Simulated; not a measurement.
Functionals compared on H on monolayer 1H WS2, one in a 3x3 cell, started at the site 'bridge S-S (span 3.2 Å)', in the program (plane waves, PAW). The structure was relaxed with PBE; the other rows are single points on it, each with its references at the same level. Cutoff 420 eV (500 eV for r2SCAN). The points keep PBE's geometry, so the relaxation of a polaron and the settling of charge on one site are left out.

Host crystal: monolayer 1H WS2, with a band gap (PBE, scalar-relativistic without spin-orbit coupling).

Slab: 28 atoms; k 2x2x1, smearing 0.01 eV, dipole-corrected; 1 atoms held, the rest relaxed; no symmetry held; spin-polarised, ending with about 1.0 μB a cell; orders that need a larger cell were not tried, no spin-orbit, no U, no dispersion correction. At the end it is bonded to 2 S. In PBE it is, or lies within 0.03 eV of, the lowest of the starts that converged. These notes are the PBE run's. r2SCAN: The program's check for a lower electronic state was not made. Adsorption energies are against ½ H2(g). A negative adsorption energy means that the adsorbate is more stable on the surface than in its reference.

```tsv
functional	adsorption energy (eV)	magnetic moment of the cell (μB)	rough cost of the single point
PBE	2.14	1.00	–
RPBE	2.29	1.00	about 2.9 core-minutes (a rough figure)
r2SCAN	2.26	1.00	about 6 core-minutes (a rough figure)
```

The program is a quantum-chemistry and plane-wave code.
